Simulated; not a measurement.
**Convergence series on Li4MnCo3O8 (P-1, 16 atoms in the cell)**

```
CELL_PARAMETERS angstrom
      3.00213     0.00000     0.00000
      0.15079     5.16968     0.00000
      1.20215     0.76072     9.89362
ATOMIC_POSITIONS crystal
  Li 0.87675 0.12420 0.74828
  Li 0.12325 0.87580 0.25172
  Li 0.63453 0.37497 0.24514
  Li 0.36547 0.62503 0.75486
  Mn 0.00000 0.50000 0.50000
  Co 0.75049 0.75056 0.00140
  Co 0.24951 0.24944 0.99860
  Co 0.50000 0.00000 0.50000
  O  0.31569 0.93457 0.88406
  O  0.68431 0.06543 0.11594
  O  0.03565 0.17657 0.39344
  O  0.96435 0.82343 0.60656
  O  0.81318 0.43758 0.88298
  O  0.18682 0.56242 0.11702
  O  0.59137 0.69668 0.38596
  O  0.40863 0.30332 0.61404
```
Moments meant for the start (each program seeds them in its own way; μB, in the order of the atoms Li Li Li Li Mn Co Co Co O O O O O O O O): 0.0 0.0 0.0 0.0 4.0 0.0 0.0 0.0 0.0 0.0 0.0 0.0 0.0 0.0 0.0 0.0.

Level of theory: LDA (PW92), default PAW files made with PBE (plane waves).

The starting cell comes from a database of computed structures (which also holds hypothetical and non-ambient phases and stackings), without a prior relaxation at this level. Its lattice was rescaled by a random factor within 2.5 % of one. Only Mn was given a starting moment; the three Co atoms, which can also be magnetic, were started at zero, and no other spin state or magnetic order was tried. In the base run, with a pressure of about -30 GPa the cell is away from its equilibrium volume at this level. In the base run, forces exceed 1 eV/Å. The program's pressure includes its estimate of the finite-basis (Pulay) stress. Without a gap this mesh is coarse (it stands for a supercell whose shortest vector is 15 Å).

Held fixed: basis.ecutwfc = 420 eV; kpoints.mp_grid.grid = 5 3 2; hamiltonian.xc = lda; hamiltonian.pseudopotentials = {kind: paw} (the program's default PAW files); magnetization.spin_polarized = true; scf.occupations.method = fermi_dirac; scf.occupations.width = 0.01 eV.

ΔF is the free energy per atom less that of the last row (5).

| basis.ecutrho_ratio | ΔF (meV/atom) | pressure (GPa) | largest force (eV/Å) | size of the net moment (μB/atom) | iterations |
|---|---|---|---|---|---|
| 2 | -5.0 | -29.07 | 2.464 | 0.24 | 26 |
| 3 | 0.01 | -29.87 | 2.471 | 0.24 | 25 |
| 4 | 0.00 | -29.87 | 2.471 | 0.24 | 28 |
| 5 | 0.00 | -29.87 | 2.471 | 0.24 | 28 |

Pressure within 0.1 GPa of the last row: from basis.ecutrho_ratio = 3 on; the one before it is off by 0.80 GPa. The value it settles on is -29.87 GPa at this level of theory and with the other settings as held.

Size of the net moment within 0.01 μB/atom of the last row: from basis.ecutrho_ratio = 2 on, the coarsest one. The value it settles on is 0.24 μB/atom at this level of theory and with the other settings as held.

Keys are those of the program.
